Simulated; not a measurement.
Step by step: formation energy of Mg6SbAsN2 (Fm-3m) from the elements

We look at the formation energy of Mg6SbAsN2 (Fm-3m) from the elements. Reaction: As (R-3m) + Sb (R-3m) + 6 Mg (hcp) + N2 (gas) → Mg6SbAsN2 (Fm-3m). The sign is products less reactants. The value is per atom of the solid.

Mg6SbAsN2 (Fm-3m), 10 atoms in the cell; this is a structure built by hand that this text hasn't matched to a measured one. Conventional cell: a = b = c = 8.4964 Å, α = β = γ = 90.00°.

Method: PAW, neutral cells at 0 K with nuclei at rest, on structures from PBE+D3(BJ). The program runs with its default PAW set. Other levels take these structures. The lattices are those relaxed with PBE+D3(BJ), so at other levels the solids can be strained, which adds to the spread. Spin-orbit coupling is left out.

Total energies of the cells in eV, at zero smearing width. They compare only within one column; the weights balance every element.

```csv
cell,atoms,weight,r2SCAN+D4,LDA
Mg6SbAsN2 (Fm-3m),10,+2,-23700.69052,-23274.53148
As (R-3m),2,−1,-9729.42209,-9547.34032
Sb (R-3m),2,−1,-12998.57270,-12671.63766
Mg (hcp),2,−6,-3852.86159,-3803.20682
N2 (gas),2,−2,-769.62015,-747.14618
```

r2SCAN+D4: 2 × (-23700.69052) − (-9729.42209) − (-12998.57270) − 6 × (-3852.86159) − 2 × (-769.62015) = -16.976 eV; dividing by 20 atoms gives -0.85 eV/atom.

LDA: 2 × (-23274.53148) − (-9547.34032) − (-12671.63766) − 6 × (-3803.20682) − 2 × (-747.14618) = -16.552 eV; dividing by 20 atoms gives -0.83 eV/atom.

What follows from the r2SCAN+D4 value: A formula unit of Mg6SbAsN2 has 10 atoms, so it forms with -0.8488 × 10 = -8.488 eV, or -819.0 kJ/mol at 96.485 kJ/mol per eV.
